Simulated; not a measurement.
## A computed series for CsVN2: pressure series

Start from CsVN2 (space group Fd-3m, No. 227; a = 8.3170 Å; a cell from a computed database, its experimental status unchecked).

Cell and atoms are relaxed at each pressure.

Method: r2SCAN (PAW; 500 eV plane waves; no spin-orbit coupling).

```
pressure (GPa)  band gap (eV)
--------------  -------------
-2                       0.74
-1                          ?
0                        0.77
1.8                      0.79
4.2                      0.83
9                        0.89
18                       0.99
```

Question: Fit E_g = E₀ + αP + βP² to the rows shown and predict the withheld row.

Answer: Least squares on the printed values gives E₀ = 0.77 eV, α = 14.6 meV/GPa, β = -0.12 meV/GPa² (largest residual 0.00 eV); this predicts 0.75 eV, and the run gives 0.75 eV, in agreement.

Load acts through the strain it causes; cell and atoms are relaxed under it. Stability against distortions was not tested. No other phases were tried under pressure. Seeded moments were not kept for the base. The final runs are not spin-polarised.
